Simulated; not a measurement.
**BN: strain along the normal**

BN (zinc blende, F-43m, 5.953 Å³/atom at rest) under an equal strain ε in the (111) plane with the normal axis free, as in a coherent film. PBE in a plane-wave DFT program (PAW, default set), 420 eV, 16×16×16 Γ-centred mesh, Fermi-Dirac smearing 0.05 eV; ions are relaxed within the symmetry of each cell.

Here s stands for strain and y for normal strain.

```csv
strain (%),normal strain (%)
-2.50,?
-1.25,0.20
-0.83,0.13
-0.42,0.07
0.00,0.00
0.42,-0.07
0.83,-0.13
1.25,-0.20
```

Fit y of the 7 rows that show it with a straight line. Means: s 0, y 0.000. About the means, the sum of products is -0.77460 and the sum of squares of s is 4.8556; the slope is their ratio. Least squares gives y = 0.000 - 0.1595·s. Residuals (row less fit): 0.001, -0.002, 0.003, 0.000, -0.003, 0.002, -0.001; standard error 0.002 (degrees of freedom: 5). The slope, -0.16, is the elastic response of the normal axis.

Problem. What does the fit predict for y at s = -2.50, and how far is the calculated value from it?

Solution. y = 0.000 - 0.1595 × (-2.50) = 0.399%. The calculation gives 0.41%, 0.011% above the prediction (1.8 % of the range of y in the table with this row filled in). The row lies outside the fitted rows, so this is an extrapolation. The fitted rows scatter only by rounding.

Rows are the converged runs of the series near zero and its far end; series whose fitted rows scatter by over a few per cent of the range, as at a crossing or softening among them, aren't shown in this form. Most that stay on the fit to the last digits aren't either.
